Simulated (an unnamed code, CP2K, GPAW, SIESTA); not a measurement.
## One structure in several programs: ZnF₂ (P4_2/mnm, 6 atoms in the cell)

Band-structure calculation.

```xyz
6
Lattice="4.7693 0.0000 0.0000 0.0000 4.7693 0.0000 0.0000 0.0000 3.1771" Properties=species:S:1:pos:R:3 pbc="T T T"
Zn     2.3846     2.3846     1.5885
Zn     0.0000     0.0000     0.0000
F      3.3235     3.3235     0.0000
F      1.4458     1.4458     0.0000
F      3.8304     0.9389     1.5885
F      0.9389     3.8304     1.5885
```

Shared settings, as the unnamed code writes them: kpoints.mp_grid.grid = 5 5 7; scf.occupations.method = fermi_dirac; scf.occupations.width = 0.02 eV. Potentials and cutoffs stand in the table.

```csv
code,model,gap along the path (eV),smallest direct gap (eV),cutoff
GPAW,"PBE, GPAW PAW datasets PBE (gpaw-data 1.0.1)",3.45,3.45,950 eV
CP2K,"PBE, GPW, DZVP-MOLOPT-SR-GTH basis, GTH-PBE potentials (GTH_POTENTIALS)",3.46,3.46,grid 600 Ry
unnamed code,"PBE, PAW files",3.50,3.50,default
SIESTA,"GGA PBE, numerical atomic orbitals DZP, PseudoDojo PBE standard norm-conserving potentials (rewritten from UPF to PSML)",4.18,4.23,grid 350 Ry
```

The spread over the programs that give each value: gap along the path within 0.73 eV; smallest direct gap within 0.78 eV.

CP2K and SIESTA use small atom-centred bases, whose incompleteness enters pressures, forces and empty levels differently from a plane-wave cutoff.

In the gap along the path, SIESTA stands apart from the plane-wave programs.

The starting cell comes from a database of computed structures (which also holds hypothetical and non-ambient phases and stackings), without a prior relaxation at this level. Its lattice was rescaled by a random factor within 2.5 % of one.

Left out of this page: Quantum ESPRESSO (not drawn, or without a comparable value); Elk (unsound by tests on forces, stress, charge or solver warnings).

Keys are those of the unnamed code.
